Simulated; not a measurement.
## Thickness series in Mg2Ge

Take Mg₂Ge in the anti-fluorite structure (space group Fm-3m, No. 225; a = 6.4212 Å) as the base. Axes: x, y, z lie along the cube axes.

Free-standing slabs (3 atom(s) a layer) normal to [111] with 15 Å of vacuum; in-plane cell held at bulk.

All numbers come from PBE/PAW, no spin-orbit coupling.

| variant | band gap | thickness between the outermost nuclei | change of the spacing d23 from its bulk value of 0.927 Å |
|---|---|---|---|
| base | 0.17 eV | – | – |
| 1 layer | 0.61 eV | 1.57 Å | – |
| 2 layers | 0.69 eV | 5.16 Å | +15.0 % |
| 3 layers | 0.53 eV | 8.89 Å | +11.2 % |
| 4 layers | 0.43 eV | 12.60 Å | +11.2 % |
| 5 layers | [?] | 16.31 Å | +11.1 % |
| 6 layers | 0.33 eV | 20.02 Å | +11.1 % |

**Question.** What belongs in the blanks?

**Answer.** 
- 5 layers, band gap: 0.37 eV

Stability against distortions was not tested. A zero or small gap of Mg2Ge can be the functional's error rather than a property of the material.
